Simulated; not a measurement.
The parent structure is Zr in the hcp (Mg type) structure (space group P6_3/mmc, No. 194; a = 3.231 Å, c = 5.173 Å). Axes: x lies along a and z along c of the hexagonal cell.

Computed with PBE (PAW; 420 eV plane waves; no SOC).

Base values:

| Property | Value |
|---|---|
| Shortest interatomic distance | 3.189 Å |
| Band gap | zero |

It is then changed as follows: a free-standing slab of 2 layers (2 atoms, 1 a layer) is cut normal to the z axis, with 15 Å of vacuum and the in-plane cell held at bulk.

**Question.** What does the calculation give for the shortest interatomic distance, excess energy per area of both faces and band gap after the change?

**Answer.** The shortest interatomic distance drops by 0.224 Å to 2.965 Å; the excess energy per area of both faces (slab less bulk energy over the cell's area: twice a surface energy) comes out as 3.05 J/m² (uncertain by up to 0.04 J/m²); the band gap remains zero.

The excess energy carries the mismatch between the slab's and the bulk's meshes. No phonon test of stability was made. The final runs are not spin-polarised.
